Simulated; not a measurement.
System: tetragonal perovskite PbTiO₃. Method: revPBE (plane waves, PAW).

Settings: plane-wave cutoff 520 eV, 10×10×8 k mesh (along the axes of the cell as run), Fermi–Dirac smearing 0.01 eV, no spin polarisation, scalar-relativistic PAW data made under PBE.

Computed points:

```csv
V (Å³/atom),E − E_lowest (meV/atom),P (GPa)
14.158,3.26,1.822
14.453,0.79,0.870
14.748,0.00,0.001
15.043,0.74,-0.788
15.338,2.82,-1.460
```

Task: Estimate the bulk modulus from the pressures at 14.453 and 15.043 Å³/atom, and compare it with a fit to all energies.

Result: B = −V dP/dV. Between V = 14.453 and 15.043 Å³/atom, dP/dV = (-0.788 − (0.870))/(15.043 − 14.453) = -2.81 GPa per Å³/atom; at the midpoint 14.748 Å³/atom this gives B ≈ 41.4 GPa. The third-order Birch–Murnaghan fit gives V0 = 14.747 Å³/atom, B0 = 41.1 GPa, B′ = 4.6, which lies within 1 % of that estimate.

Shape and atoms are relaxed at each volume.

Note: the cell is over a tenth larger than the published one: the level's own overestimate first of all, though another phase or state, or a fault of the published cell, is possible; the bulk modulus comes from volumes at which shape and atoms were relaxed.

Spin–orbit coupling is not included; it can shift volumes and moduli of such heavy elements.

Computed values are for the static lattice.

Computing time: about 17 core-minutes (a rough figure).
